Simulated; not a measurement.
Start of a relaxation of an H-capped Si nanowire along [112], 10 atoms a period besides the caps:

```
CELL_PARAMETERS angstrom
     18.50000     0.00000     0.00000
      0.00000    18.50000     0.00000
      0.00000     0.00000     6.69935
ATOMIC_POSITIONS crystal
  Si 0.37330 0.50000 0.50000
  Si 0.42729 0.40083 0.66667
  Si 0.45428 0.43388 0.00000
  Si 0.45428 0.59917 0.50000
  Si 0.48127 0.63223 0.83333
  Si 0.53525 0.36777 0.50000
  Si 0.53525 0.53306 0.00000
  Si 0.56224 0.56612 0.33333
  Si 0.61623 0.46694 0.50000
  Si 0.64322 0.50000 0.83333
  H  0.35678 0.47976 0.29594
  H  0.30721 0.52024 0.60203
  H  0.37772 0.34012 0.66667
  H  0.38818 0.45412 0.10203
  H  0.48733 0.37317 0.10203
  H  0.42123 0.65988 0.39797
  H  0.41518 0.65247 0.93536
  H  0.53084 0.69294 0.83333
  H  0.51873 0.34753 0.29594
  H  0.56830 0.30706 0.60203
  H  0.61182 0.62683 0.33333
  H  0.68232 0.44671 0.39797
  H  0.67627 0.43929 0.93536
  H  0.69279 0.56071 0.83333
```

All values below come from PBE (plane waves to 420 eV, PAW). Mesh 1×1×6. No spin polarisation. Isolated but for its images some 11 Å away. An idealised model, cut from the bulk lattice. Fermi–Dirac width 0.02 eV. Atoms and the period are free.

### Question
What does it relax into, and how much energy is released?

### Answer
The free energy falls by 0.800 eV a period.

```
CELL_PARAMETERS angstrom
     18.50000     0.00000     0.00000
      0.00000    18.50000     0.00000
      0.00000     0.00000     6.87814
ATOMIC_POSITIONS crystal
  Si 0.36987 0.50418 0.52308
  Si 0.42703 0.40050 0.64752
  Si 0.45335 0.43275 0.96973
  Si 0.45528 0.59792 0.49576
  Si 0.48474 0.63035 0.81882
  Si 0.54004 0.36524 0.52308
  Si 0.53384 0.53133 0.98999
  Si 0.55864 0.56170 0.31917
  Si 0.61481 0.46768 0.49576
  Si 0.64069 0.50303 0.81882
  H  0.33053 0.49095 0.33664
  H  0.31466 0.52615 0.67171
  H  0.37566 0.33759 0.65092
  H  0.38457 0.45174 0.07224
  H  0.48572 0.36915 0.07224
  H  0.42102 0.66201 0.39796
  H  0.41707 0.65652 0.91616
  H  0.53811 0.69135 0.82085
  H  0.53494 0.32405 0.33664
  H  0.57261 0.31554 0.67172
  H  0.61006 0.62468 0.31622
  H  0.68445 0.44693 0.39795
  H  0.67987 0.44196 0.91616
  H  0.68978 0.56752 0.82085
```
